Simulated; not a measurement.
AlN (zinc blende, the less common polytype), {100} plane, cut in the gap of 1.10 Å between Al and N layers, slip along 1/2<110> (one of the two unlike <110> directions of this polar plane). One fault in a tilted periodic cell of 16 layers (17.612 Å high, held); atoms relax along the normal alone, which with the held height raises the peaks somewhat. Slip vector 3.114 Å long. k-points: Γ-centred 8×8×2 mesh; occupations: Fermi-Dirac, 0.050 eV; spin polarisation not allowed. No spin-orbit coupling.

Give the shape of the fault-energy line (peak, inner minima, steepest slope) at the level the program with PBE.


- highest fault energy on the line = 5040 mJ/m² at 0.50 of the slip
- inner minima (faults that can rest on this line) = none on the points computed
- steepest rise (ideal shear stress of rigid slip, from neighbouring points) = 51 GPa
- pressure of the held cell at the peak = -0.84 GPa
(fraction of slip, γ (mJ/m²)): (0.000, 0); (0.083, 277); (0.167, 1079); (0.250, 2279); (0.333, 3601); (0.417, 4642); (0.500, 5038); (0.583, 4642); (0.667, 3601); (0.750, 2279); (0.833, 1079); (0.917, 277)
